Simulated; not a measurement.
The parent structure is MoS$_{2}$ in the 3R-MoS2 type structure (space group R3m, No. 160; a = 3.153 Å, c = 17.991 Å (hexagonal axes); layered, stacked along the Cartesian z axis).

The change: the layers are restacked (two layers a cell, second turned by 180° and shifted by a/√3 one way, start P6_3/mmc; a/√3 is a third of the long diagonal of a hexagonal layer's cell, and shifts in brackets are in units of the in-plane vectors) and relaxed with the symmetry kept. This is a hypothetical stacking, not 2H-MoS$_{2}$, though the space group is the same: sulfur atoms face each other directly across the gap between layers.

Levels (PAW): PBE-D3(BJ) (420 eV, spin-orbit coupling left out); PBE+SOC (420 eV, with spin-orbit coupling).

The geometry is relaxed with PBE-D3(BJ).

| Property | Value |
|---|---|
| PBE-D3(BJ) smallest direct gap | 1.79 eV |
| PBE-D3(BJ) valence-band top at Γ | 0.00, -0.97, -1.48 eV |
| PBE-D3(BJ) band gap | 1.19 eV |
| PBE-D3(BJ) gap character | indirect, Γ → K–Γ (47 % along) |

How does going to PBE+SOC change the smallest direct gap, valence-band top at Γ, band gap and gap character?

The smallest direct gap drops by 0.08 eV to 1.71 eV; the valence-band top at Γ (three highest Kramers pairs, from the VBM) goes from 0.00, -0.97, -1.48 eV to 0.00, -0.96, -1.48 eV; the band gap stays essentially unchanged (1.19 eV against 1.18 eV); the gap character (in this cell's own zone, which can be folded) remains indirect, Γ → K–Γ (47 % along).

Single points use the geometry relaxed with PBE-D3(BJ). The spin-orbit shifts are approximate. Stability against distortions was not tested. k-point labels follow each cell's own Brillouin zone.
